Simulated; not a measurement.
The reference is Mo in the bcc (W type) structure (space group Im-3m, No. 229; a = 3.130 Å).

All numbers come from Kohn–Sham DFT with the PBEsol functional, run with PAW and 420 eV plane waves, no spin-orbit coupling.

Base values:

The lattice parameter a comes out as 3.130 Å.

One thing is altered: Nb takes the place of Mo on all its sites; the structure is relaxed again.

Question: What happens to the lattice parameter a?

Answer: The lattice parameter a rises by 0.141 Å (3.130 Å → 3.271 Å).

Whether these cells are dynamically stable was not tested. The final runs are not spin-polarised.
